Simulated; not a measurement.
(SrTiO3)1/(SrHfO3)8 cubic perovskite (001) superlattice on KTaO3 (SrHfO3 held in this type, which need not be the stable form; untilted and non-polar, as the cell's symmetry holds it, where a distortion can lie lower), space group P4/mmm.

```
CELL_PARAMETERS angstrom
      4.02460     0.00000     0.00000
      0.00000     4.02460     0.00000
      0.00000     0.00000    37.56936
ATOMIC_POSITIONS crystal
  Sr 0.00000 0.00000 0.00060
  O  0.50000 0.50000 0.99993
  Ti 0.50000 0.50000 0.05154
  O  0.50000 0.00000 0.05154
  O  0.00000 0.50000 0.05154
  Sr 0.00000 0.00000 0.10248
  O  0.50000 0.50000 0.10314
  Hf 0.50000 0.50000 0.15954
  O  0.50000 0.00000 0.15944
  O  0.00000 0.50000 0.15944
  Sr 0.00000 0.00000 0.21511
  O  0.50000 0.50000 0.21534
  Hf 0.50000 0.50000 0.27142
  O  0.50000 0.00000 0.27140
  O  0.00000 0.50000 0.27140
  Sr 0.00000 0.00000 0.32737
  O  0.50000 0.50000 0.32741
  Hf 0.50000 0.50000 0.38345
  O  0.50000 0.00000 0.38345
  O  0.00000 0.50000 0.38345
  Sr 0.00000 0.00000 0.43947
  O  0.50000 0.50000 0.43947
  Hf 0.50000 0.50000 0.49551
  O  0.50000 0.00000 0.49551
  O  0.00000 0.50000 0.49551
  Sr 0.00000 0.00000 0.55154
  O  0.50000 0.50000 0.55154
  Hf 0.50000 0.50000 0.60757
  O  0.50000 0.00000 0.60757
  O  0.00000 0.50000 0.60757
  Sr 0.00000 0.00000 0.66361
  O  0.50000 0.50000 0.66360
  Hf 0.50000 0.50000 0.71962
  O  0.50000 0.00000 0.71963
  O  0.00000 0.50000 0.71963
  Sr 0.00000 0.00000 0.77571
  O  0.50000 0.50000 0.77567
  Hf 0.50000 0.50000 0.83165
  O  0.50000 0.00000 0.83168
  O  0.00000 0.50000 0.83168
  Sr 0.00000 0.00000 0.88796
  O  0.50000 0.50000 0.88773
  Hf 0.50000 0.50000 0.94353
  O  0.50000 0.00000 0.94363
  O  0.00000 0.50000 0.94363
```

These are PBE (plane waves to 420 eV, PAW) values and carry that method's errors. No spin–orbit coupling; the runs are not spin-polarised; PBE gaps are too small against experiment. Its k-point mesh 6×6×1, Fermi–Dirac width 0.01 eV.

**Question.** List the levels next to the gap at Γ of this cell's own (folded) zone, from the top of the valence band (the table ends after a fixed count of bands, which can cut a degenerate set).

**Answer.** 
```tsv
band	E − E_v (eV)
v4	-0.209
v3	-0.209
v2	-0.175
v1	-0.175
c1	1.890
c2	2.706
c3	2.706
c4	3.794
```
